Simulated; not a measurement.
Consider this model of liquid or glassy (it is in mid-quench) In₉Ga₉Zn₉O₃₈Sn. The frame is taken from the quench, at a set temperature of 1667 K (mean kinetic temperature of the ramp that ends there 1847 K), run with the CHGNet potential and a short-range wall. O atoms were pushed apart under 1.9 Å during the dynamics, to hinder bonds among them. The volume is set by the preparation, not predicted. It is a model cell: composition and starting density were chosen by hand, and all elements were melted together. Levels lie close to the Fermi energy in this frame, and no moments were tried. The stretch lasted under a few ps.

```xyz
66
Lattice="9.4205 0.0000 0.0000 0.0000 9.4205 0.0000 0.0000 0.0000 9.4205" Properties=species:S:1:pos:R:3 pbc="T T T"
In     2.7092     0.2567     5.1031
In     9.1978     6.7724     5.3329
In     0.6232     2.2839     0.4066
In     4.5003     5.2386     1.8372
In     0.3287     9.3062     7.4997
In     7.4984     1.4663     2.2715
In     1.5429     2.8162     3.2425
In     3.1126     5.0957     5.5368
In     4.2680     2.1649     2.0899
Ga     7.9318     3.0158     5.6186
Ga     1.9546     6.7523     3.0657
Ga     6.6369     7.7941     3.0084
Ga     0.0555     5.3646     8.2122
Ga     9.2658     8.3238     1.2661
Ga     1.4522     2.8799     6.7448
Ga     7.0096     3.6754     9.2458
Ga     1.9766     7.1016     9.1383
Ga     6.5842     8.5899     6.7474
Zn     6.1638     0.8444     8.7049
Zn     3.3606     8.8417     1.2384
Zn     4.4024     7.0425     7.9494
Zn     6.9756     6.5145     9.2235
Zn     5.6859     1.8666     5.0471
Zn     8.9436     0.6788     4.3691
Zn     8.3993     4.9359     2.3340
Zn     3.9452     1.3366     8.0613
Zn     3.3006     4.3315     8.7214
O      5.5442     4.7185     8.9515
O      8.4011     5.0528     0.1928
O      5.1608     0.4032     6.2614
O      0.8530     8.8770     5.1352
O      4.1484     6.7738     0.5748
O      8.0555     0.4572     6.5652
O      7.2864     7.8752     5.1319
O      6.0418     8.2373     8.4334
O      1.5989     7.6429     1.4777
O      5.6815     0.0470     2.9609
O      7.3566     7.6611     1.2542
O      3.4439     3.1989     7.1238
O      0.3794     2.4816     5.2804
O      0.0489     7.2646     8.7486
O      3.7781     1.8647     4.2509
O      9.0924     3.2165     2.2385
O      0.3604     0.3677     0.2962
O      8.7605     0.0181     2.5994
O      2.7790     8.4894     8.6911
O      2.0317     0.7994     2.2581
O      1.1697     5.1850     6.2402
O      7.4644     1.9781     0.2313
O      1.8765     5.3501     8.9158
O      7.9597     5.9668     7.0813
O      8.1480     4.8609     4.8474
O      3.0456     3.5060     1.1783
O      3.2988     7.9599     3.8422
O      7.3112     2.0197     4.2978
O      4.6480     1.0424     0.4573
O      3.1238     5.0685     3.4124
O      2.2661     1.0542     7.0740
O      0.1210     6.5527     3.2875
O      5.9981     6.1789     3.2096
O      7.3477     3.1224     7.2407
O      4.9257     6.7182     6.2647
O      6.2052     3.6186     1.8609
O      0.3643     3.2635     8.0311
O      5.0885     4.0504     5.0435
Sn     6.3904     5.5535     5.4437
```

The numbers are results of PBE, scalar-relativistic without spin-orbit coupling (plane waves to 420 eV, PAW), not measurements. Sampling: the zone centre alone; Fermi-Dirac width 0.1 eV; no spin polarisation. One k-point is coarse where levels lie close to the Fermi energy, as here: forces can move by some tenths of an eV/Å on a denser mesh.

Problem. What static pressure (without the ions' kinetic part) does the frame have on this sampling and cutoff?

Solution. 3.77 GPa

Problem. Which atoms bear the largest forces, and how large is the r.m.s. force component?

Solution. O46 (4.87 eV/Å along [0.54, 0.66, -0.52]), In6 (4.24 eV/Å along [-0.82, 0.48, -0.32]), Zn23 (3.87 eV/Å along [-0.97, -0.12, 0.20]), Ga10 (3.49 eV/Å along [0.77, 0.63, 0.10]), O29 (3.42 eV/Å along [-0.64, -0.40, 0.66]), Ga15 (3.38 eV/Å along [0.92, -0.18, -0.34]), Zn27 (3.36 eV/Å along [0.82, -0.56, -0.07]), Ga17 (3.30 eV/Å along [-0.52, -0.72, 0.46]). The r.m.s. component is 1.28 eV/Å.
